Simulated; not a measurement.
**WS2, stacking variants**

Consider WS2 in the 2H-MoS2 type structure (space group P6_3/mmc, No. 194; layered, stacked along the Cartesian z axis).

```yaml
crystal:
  lattice:
    - [3.15429, 0.00000, 0.00000]
    - [-1.57715, 2.73170, 0.00000]
    - [0.00000, 0.00000, 12.14086]
  atoms:
    - { symbol: W, position: [0.33333, 0.66667, 0.25000] }
    - { symbol: W, position: [0.66667, 0.33333, 0.75000] }
    - { symbol: S, position: [0.33333, 0.66667, 0.62030] }
    - { symbol: S, position: [0.66667, 0.33333, 0.12030] }
    - { symbol: S, position: [0.66667, 0.33333, 0.37970] }
    - { symbol: S, position: [0.33333, 0.66667, 0.87970] }
```

Each stacking is fully relaxed; a/√3 is a third of the long diagonal of a hexagonal layer's cell, and shifts in brackets are in units of the in-plane vectors.

Calculations: unnamed code, PBE-D3(BJ), PAW, cutoff 420 eV, no spin-orbit coupling, earlier PAW set.

Notes on the quantities. energy relative to the base: σ→0.

| variant | band gap | energy relative to the base | volume per atom |
|---|---|---|---|
| base | 0.88 eV | 0 meV/atom | 17.44 Å³ |
| two layers a cell, second turned by 180° and shifted by a/√3 the other way, start P6_3/mmc | 0.96 eV | +8 meV/atom | 17.63 Å³ |
| two layers a cell, second shifted by a/√3 one way, start P-6m2 | 0.90 eV | +1 meV/atom | 17.40 Å³ |
| one layer a cell, next layer shifted by a/√3 one way, start R3m | 0.91 eV | 0 meV/atom | 17.39 Å³ |
| two layers a cell, second turned by 180° and shifted by a/√3 one way, start P6_3/mmc | 1.26 eV | +31 meV/atom | 19.03 Å³ |
| one layer a cell, next layer not shifted, start P-6m2 | 1.28 eV | +33 meV/atom | 19.12 Å³ |

Spin-orbit coupling, missing from the scalar runs, can matter with W. Whether these cells are dynamically stable was not tested.
